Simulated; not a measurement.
Structures of equal composition on the (111)A surface of 3C silicon carbide (Si plane on top): 2x2 C adatom at H3; 2x2 C adatom at T1; 2x2 C adatom at T4. The slabs share one bottom face, and each structure is named by its start. These are constructed structures in small cells; real faces may alloy, dewet or reconstruct in larger ones, and not all known structures of the face are among them. Slabs of about 10 Å with all that they carry, Fermi-Dirac smearing of 0.025 eV. Bottom of the slabs: H caps. Relaxed from the named starts with such symmetry as they have, on meshes of like density; energies extrapolated to zero smearing; no spin-orbit coupling, no U. Spin-polarised runs, if any, are marked in brackets, and their order is one that fits the cell; the others ran without spin. Where a second, spin-polarised start was run, the lower counts.

Host crystal: 3C silicon carbide, with a band gap (PBE, scalar-relativistic without spin-orbit coupling).

Method: HSE06, at the PBE geometry (plane waves to 420 eV, PAW).

### Question
Rank these by energy per 1x1 cell (lowest first), as HSE06, at the PBE geometry gives it.

### Answer
2x2 C adatom at H3 (0.000 eV, gap 1.22 eV on the mesh), 2x2 C adatom at T4 (0.013 eV, gap 1.15 eV on the mesh), 2x2 C adatom at T1 (1.125 eV, gap 0.24 eV on the mesh)
